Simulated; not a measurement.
# Pressure series in MgTe

The parent structure is MgTe in the zinc blende structure (space group F-43m, No. 216).

```xyz
2
Lattice="0.0000 3.1841 3.1841 3.1841 0.0000 3.1841 3.1841 3.1841 0.0000" Properties=species:S:1:pos:R:3 pbc="T T T"
Mg     0.0000     0.0000     0.0000
Te     1.5920     1.5920     1.5920
```

Cell and atoms are relaxed at each pressure.

All numbers come from plane-wave PAW DFT at the LDA level (unnamed code 420 eV), no SOC.

```json
[
 {"case": "base", "shortest interatomic distance": "2.757 Å", "density": "3.91 g/cm³"},
 {"case": "pressure −2 GPa", "shortest interatomic distance": "2.812 Å", "density": "3.68 g/cm³"},
 {"case": "pressure −1 GPa", "shortest interatomic distance": "?", "density": "3.80 g/cm³"},
 {"case": "pressure 0.9 GPa", "shortest interatomic distance": "2.738 Å", "density": "?"},
 {"case": "pressure 2.1 GPa", "shortest interatomic distance": "2.713 Å", "density": "4.10 g/cm³"},
 {"case": "pressure 4.5 GPa", "shortest interatomic distance": "2.672 Å", "density": "4.30 g/cm³"},
 {"case": "pressure 9 GPa", "shortest interatomic distance": "2.610 Å", "density": "4.61 g/cm³"},
 {"case": "pressure 15 GPa", "shortest interatomic distance": "2.548 Å", "density": "4.95 g/cm³"},
 {"case": "pressure 22.5 GPa", "shortest interatomic distance": "2.489 Å", "density": "5.31 g/cm³"},
 {"case": "pressure 30 GPa", "shortest interatomic distance": "2.442 Å", "density": "5.63 g/cm³"}
]
```

Problem. Some entries are withheld; estimate them.

Solution. 
- pressure −1 GPa, shortest interatomic distance: 2.783 Å
- pressure 0.9 GPa, density: 3.99 g/cm³

Load acts through the strain it causes; cell and atoms are relaxed under it. No phonon test of stability was made. Tetrahedral semiconductors of this kind turn to denser phases somewhere between about 1 and 50 GPa; those were not computed, so compressed cells here can lie past the real transition.
